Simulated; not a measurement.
For CdS (model structure, started from the h-BN type, P6₃/mmc, No. 194, 4 atoms in the cell), PBEsol (plane waves, PAW) gives:

lattice parameter a: 4.372 Å
c axis length: 5.678 Å
enthalpy of formation: -0.558 eV/atom

**Question.** What does PBE-D3(BJ) (PAW) give for the same quantities?

**Answer.** 
- lattice constant a: 4.389 Å (rises by 0.4 %)
- lattice parameter c: 5.725 Å (goes up by 0.8 %)
- formation enthalpy: -0.565 eV/atom (moves by -0.007 eV/atom)

Changes are worked out from the printed values.

Unless a cell is named, each level is at its own relaxed cell (PBEsol 23.50, PBE-D3(BJ) 23.88 Å³/atom).

The program's density-functional and Hartree–Fock values are scalar-relativistic unless marked +SOC, with PAW data made under PBE.

A model structure was made by putting elements into a prototype or built by hand; it is no filed structure, need not be a known phase, and can be a saddle point held by its symmetry.
